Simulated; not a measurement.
An input for (GaN)7/(NbN)7 rock salt (110) superlattice on GaN (GaN and NbN held in this type, which need not be the stable form):

Input:
```yaml
crystal:
  lattice:
    - [3.018099351, 0.0, 0.0]
    - [0.0, 4.268213137, 0.0]
    - [0.0, 0.0, 21.799582818]
  atoms:
    - { symbol: Ga, position: [0.0, 0.0, 0.0] }
    - { symbol: N, position: [0.0, 0.5, 0.0] }
    - { symbol: Ga, position: [0.5, 0.5, 0.0692238] }
    - { symbol: N, position: [0.5, 0.0, 0.0692238] }
    - { symbol: Ga, position: [0.0, 0.0, 0.1384476] }
    - { symbol: N, position: [0.0, 0.5, 0.1384476] }
    - { symbol: Ga, position: [0.5, 0.5, 0.2076714] }
    - { symbol: N, position: [0.5, 0.0, 0.2076714] }
    - { symbol: Ga, position: [0.0, 0.0, 0.2768951] }
    - { symbol: N, position: [0.0, 0.5, 0.2768951] }
    - { symbol: Ga, position: [0.5, 0.5, 0.3461189] }
    - { symbol: N, position: [0.5, 0.0, 0.3461189] }
    - { symbol: Ga, position: [0.0, 0.0, 0.4153427] }
    - { symbol: N, position: [0.0, 0.5, 0.4153427] }
    - { symbol: Nb, position: [0.5, 0.5, 0.4867713] }
    - { symbol: N, position: [0.5, 0.0, 0.4867713] }
    - { symbol: Nb, position: [0.0, 0.0, 0.5604046] }
    - { symbol: N, position: [0.0, 0.5, 0.5604046] }
    - { symbol: Nb, position: [0.5, 0.5, 0.634038] }
    - { symbol: N, position: [0.5, 0.0, 0.634038] }
    - { symbol: Nb, position: [0.0, 0.0, 0.7076714] }
    - { symbol: N, position: [0.0, 0.5, 0.7076714] }
    - { symbol: Nb, position: [0.5, 0.5, 0.7813047] }
    - { symbol: N, position: [0.5, 0.0, 0.7813047] }
    - { symbol: Nb, position: [0.0, 0.0, 0.8549381] }
    - { symbol: N, position: [0.0, 0.5, 0.8549381] }
    - { symbol: Nb, position: [0.5, 0.5, 0.9285714] }
    - { symbol: N, position: [0.5, 0.0, 0.9285714] }
basis:
  ecutwfc: 420
  ecutrho_ratio: 4
  xc_grid: 2
kpoints:
  mp_grid: { grid: [12, 9, 2] }
hamiltonian:
  xc: pbe
  dispersion: none
  pseudopotentials: { kind: paw }
scf:
  n_extra_bands: 36
  occupations: { method: fermi_dirac, width: 0.05 }
output:
  forces: true
  stress: true
relax:
  f_tol: 0.02
  max_steps: 60
  cell: { fix: [a, b, angles], stress_tol: 0.08 }
```

These are PBE (plane waves to 420 eV, PAW) values and carry that method's errors. Spin–orbit coupling is left out; the runs are not spin-polarised. Its k-point mesh 12×9×2, Fermi–Dirac width 0.05 eV.

**Question.** What does the end of the output print (band table and long remarks left out, numbers rounded to eight decimals)?

**Answer.** 
```
SCF converged after 7 iterations
Free energy (F): -63735.838165 eV
Harris-Foulkes:  -63735.838165 eV  (|F-HF|=6.11e-10)
Internal energy: -63735.781691 eV  (E = F + TS)
E sigma→0 (E₀):  -63735.809928 eV
Entropy (-TS):   -0.056474 eV (-2.017 meV/atom)
Fermi energy:    17.338660 eV
--- Per-component energies (eV) ---
  E_band       = 228.205940
  E_kinetic    = 5432.803578
  E_local      = -17522.017794  (includes V_loc(G=0)·N_el)
  E_nonlocal   = 4483.366488
  E_hartree    = 7396.671051
  E_xc         = -2560.505563
  E_vxc        = -2979.361554  (∫ρ·V_xc dr)
  E_paw        = -37263.976442  (= ΣΔE_a)
  E_vpaw       = -3979.928147  (= ΣTr[D̂ρ^β])
  E_aug_tail   = 0.000267  (compensation charges beyond the density's cutoff)
  E_ewald      = -23702.123275
  E_smearing   = -0.056474  (= −TS)
  E_closure    = 0.000000  (closes the sum)
  Σ components = -63735.838165   (vs F -63735.838165, Δ=0.00e0)
--- Forces (eV/Å), atoms counted from 1 ---
  atom   1  Ga    0.00000000     0.00000000    -0.00026369
  atom   2  N      0.00000000    0.00000000     0.00080437
  atom   3  Ga     0.00000000    0.00000000     0.01151723
  atom   4  N     0.00000000     0.00000000    -0.00483767
  atom   5  Ga     0.00000000    0.00000000     0.01522006
  atom   6  N     0.00000000     0.00000000    -0.00516677
  atom   7  Ga     0.00000000     0.00000000     0.00000000
  atom   8  N     0.00000000     0.00000000     0.00000000
  atom   9  Ga    0.00000000     0.00000000    -0.01522006
  atom  10  N      0.00000000    0.00000000     0.00516677
  atom  11  Ga    0.00000000     0.00000000    -0.01151723
  atom  12  N      0.00000000    0.00000000     0.00483767
  atom  13  Ga     0.00000000    0.00000000     0.00026369
  atom  14  N     0.00000000     0.00000000    -0.00080437
  atom  15  Nb     0.00000000    0.00000000     0.01758214
  atom  16  N     0.00000000     0.00000000    -0.00731895
  atom  17  Nb    0.00000000     0.00000000    -0.00243954
  atom  18  N      0.00000000    0.00000000     0.00251728
  atom  19  Nb     0.00000000    0.00000000     0.01657111
  atom  20  N     0.00000000     0.00000000    -0.00456059
  atom  21  Nb     0.00000000     0.00000000     0.00000000
  atom  22  N      0.00000000     0.00000000     0.00000000
  atom  23  Nb    0.00000000     0.00000000    -0.01657111
  atom  24  N      0.00000000    0.00000000     0.00456059
  atom  25  Nb     0.00000000    0.00000000     0.00243954
  atom  26  N     0.00000000     0.00000000    -0.00251728
  atom  27  Nb    0.00000000     0.00000000    -0.01758214
  atom  28  N      0.00000000    0.00000000     0.00731895
  max |Σ_I F_I| component: 4.34e-18 eV/Å
--- Stress (GPa, compression-positive) ---
        4.578866       0.000000       0.000000
        0.000000       9.322059      0.000000
        0.000000      0.000000       0.057333
  P = ⅓ Tr σ = 4.6528 GPa (46.528 kbar)
--- Relaxed structure (6 steps of the walk, 6 accepted, 1 SCFs on fresh bases) ---
  F+E_penalty+E_count = -63735.83816514 eV   max|allowed force component| = 1.758e-2 eV/Å   (the final SCF, on the basis selected at the relaxed cell)
  cell:  # Å, volume = 284.9883 Å³
    - [3.01809935, 0.0, 0.0]
    - [0.0, 4.26821314, 0.0]
    - [0.0, 0.0, 22.12316997]
  atoms:
    - { symbol: Ga, position: [0.0, 0.0, 0.00505661] }
    - { symbol: N, position: [0.0, 0.5, 0.00045698] }
    - { symbol: Ga, position: [0.5, 0.5, 0.06997939] }
    - { symbol: N, position: [0.5, 0.0, 0.07080909] }
    - { symbol: Ga, position: [0.0, 0.0, 0.13994755] }
    - { symbol: N, position: [0.0, 0.5, 0.13862825] }
    - { symbol: Ga, position: [0.5, 0.5, 0.20767136] }
    - { symbol: N, position: [0.5, 0.0, 0.20767136] }
    - { symbol: Ga, position: [0.0, 0.0, 0.27539516] }
    - { symbol: N, position: [0.0, 0.5, 0.27671447] }
    - { symbol: Ga, position: [0.5, 0.5, 0.34536332] }
    - { symbol: N, position: [0.5, 0.0, 0.34453362] }
    - { symbol: Ga, position: [0.0, 0.0, 0.41028611] }
    - { symbol: N, position: [0.0, 0.5, 0.41488573] }
    - { symbol: Nb, position: [0.5, 0.5, 0.49319267] }
    - { symbol: N, position: [0.5, 0.0, 0.47911464] }
    - { symbol: Nb, position: [0.0, 0.0, 0.55464957] }
    - { symbol: N, position: [0.0, 0.5, 0.56670446] }
    - { symbol: Nb, position: [0.5, 0.5, 0.63833049] }
    - { symbol: N, position: [0.5, 0.0, 0.63075672] }
    - { symbol: Nb, position: [0.0, 0.0, 0.70767136] }
    - { symbol: N, position: [0.0, 0.5, 0.70767136] }
    - { symbol: Nb, position: [0.5, 0.5, 0.77701223] }
    - { symbol: N, position: [0.5, 0.0, 0.78458599] }
    - { symbol: Nb, position: [0.0, 0.0, 0.86069315] }
    - { symbol: N, position: [0.0, 0.5, 0.84863825] }
    - { symbol: Nb, position: [0.5, 0.5, 0.92215005] }
    - { symbol: N, position: [0.5, 0.0, 0.93622807] }
```

Cost: roughly 28 core-minutes.
